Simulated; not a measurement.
Consider this model of amorphous Si30N40Co.

```xyz
71
Lattice="9.1627 -0.0567 0.0561 -0.0567 9.4369 0.2690 0.0561 0.2690 9.5625" Properties=species:S:1:pos:R:3 pbc="T T T"
Si     7.0924     1.0332     7.7105
Si     1.6144     5.1922     3.8067
Si     8.8126     5.9145     8.7079
Si     7.1720     3.9141     7.2602
Si     6.4477     6.4162     9.3341
Si     0.0544     2.8122     9.1971
Si     8.2270     8.3322     0.5973
Si     4.1498     2.8794     9.5926
Si     5.2569     7.9166     1.1006
Si     2.6564     1.2214     8.4299
Si     0.2598     7.1587     5.7728
Si     2.0750     7.4208     1.4547
Si     3.7917     5.1257     1.7855
Si     4.6333     2.0897     6.5678
Si     0.2944     0.8948     7.0168
Si     0.7612     0.5272     2.1620
Si     3.6152     0.5617     1.8603
Si     3.2786     6.5006     5.9216
Si     4.6570     8.5260     7.6186
Si     7.8414     9.3918     4.9861
Si     8.6568     2.9907     2.7436
Si     2.0346     7.5000     8.0134
Si     6.2352     7.5229     5.1501
Si     2.2711     5.2333     8.9508
Si     6.1097     5.1618     2.8499
Si     3.7873     3.6553     4.3492
Si     6.3526     0.6301     2.6605
Si     1.6295     9.2735     4.7808
Si     7.2884     2.5665     5.2170
Si     8.0049     5.1451     4.4050
N      2.4373     6.0206     2.4749
N      6.2710     9.0639     4.3255
N      0.6907     8.5861     1.3523
N      3.9071     2.1469     5.0485
N      2.3329     0.5671     3.0315
N      5.4863     0.6309     7.2111
N      0.0498     9.3530     3.9379
N      0.9330     3.6289     3.4536
N      5.4466     6.0304     1.4143
N      1.8591     6.8248     9.5953
N      0.6161     4.5062     8.9629
N      7.6732     4.4423     2.7998
N      8.1315     4.0154     5.7267
N      6.4862     6.0527     4.2799
N      5.0196     1.4104     2.0932
N      5.9719     3.1204     6.2777
N      0.4521     6.9477     7.4627
N      7.4607     1.9072     3.5948
N      2.9847     5.0916     4.9496
N      2.9848     8.9799     8.1079
N      7.9477     1.1687     6.0933
N      1.4905     0.8371     5.8445
N      6.7324     8.8509     1.5394
N      3.6873     2.5465     7.8965
N      7.1505     5.3632     8.1680
N      3.6746     8.2996     1.6519
N      8.2326     9.3982     8.5798
N      9.1234     1.9131     1.4169
N      7.6425     2.6313     8.3684
N      1.0493     1.7821     8.2544
N      1.9849     7.7053     5.4884
N      7.8391     7.8485     5.8146
N      7.9654     6.6317     0.3399
N      2.9491     1.3533     0.5053
N      4.6647     4.2350     2.9782
N      3.3699     4.1987     0.4102
N      4.7714     7.4775     6.1449
N      2.9792     6.0723     7.5572
N      0.2707     6.1087     4.4174
N      5.4244     7.7349     8.9563
Co     1.9873     2.3394     4.3845
```

Computed with PBE, scalar-relativistic without spin-orbit coupling (plane waves to 420 eV, PAW). The cell was run spin-polarised and has a total moment of 3 μB.

The cell was made by melting and quenching with the CHGNet potential and then relaxed with DFT. N atoms were pushed apart under 1.9 Å during the dynamics, to hinder bonds among them. The hot cell started wider than the set density and was brought back towards it in steps. It is the lowest in DFT energy of 2 quenches. It is a model cell: composition and starting density were chosen by hand, and all elements were melted together. No dispersion term was used. Its density started from a set value of 3.04 and ended at 2.94 g/cm³. The quench (nominally 450 K/ps over its main leg) was far faster than any real one, so the model tends to hold more defects than a real film. One small periodic cell is one sample of the glass; other quenches scatter about these values. Volume and shape were free in the relaxation. On a 2×2×2 Γ-centred mesh force components of up to 0.12 eV/Å stay, since the relaxation ran on the zone centre alone.

Cut-offs for bonds: Si-Si 2.60 Å, Si-N 2.08 Å, Si-Co 2.61 Å, N-N 1.70 Å, N-Co 2.36 Å, Co-Co 2.77 Å. Two cations that share two anions don't count as bonded, nor two that share one unless they lie closer than Si-Si 2.38 Å, Si-Co 2.54 Å, Co-Co 2.70 Å.

Task: Give the coordination numbers, mean bond lengths and angles.

Result: 
```
Property                                                                                             Result
---------------------------------  ------------------------------------------------------------------------
Mean coordination of Si by anions  3.93 (2 with 3, 28 with 4); 1 close contacts or bonds to cations besides
Mean coordination of N                                                 3.05 (1 with 2, 36 with 3, 3 with 4)
Mean coordination of Co by anions             4.00 (1 with 4); 1 close contacts or bonds to cations besides
Mean Si-N bond                                                        1.764 Å (spread 0.056 Å, 118 counted)
Mean N-Co bond                                                          2.089 Å (spread 0.130 Å, 4 counted)
Bond angle at Si                                                                  mean 108.9°, spread 13.4°
Bond angle at N                                                                   mean 115.8°, spread 18.2°
Bond angle at Co                                                                  mean 101.3°, spread 26.4°
```

The angles at Co include those between its N neighbours and the bonded Si26, not N-Co-N angles alone.

Task: Which atoms depart from the most common coordination of their element, bonds to cations counted too?

Result: Si8 has 3 (N64 1.77 Å, N66 1.79 Å, N54 1.79 Å); N35 has 4 (Si17 1.74 Å, Si28 1.77 Å, Si16 1.80 Å, Co71 2.26 Å); N39 has 4 (Si25 1.80 Å, Si5 1.90 Å, Si9 1.92 Å, Si13 1.92 Å); N45 has 2 (Si27 1.65 Å, Si17 1.66 Å); N51 has 4 (Si29 1.78 Å, Si15 1.83 Å, Si1 1.83 Å, Si20 1.84 Å). Si26 has only 3 N neighbours, but its bond to Co71 brings it to 4.

Task: List the pairs of like atoms that count as bonded by the rules above.

Result: There are none by these rules.
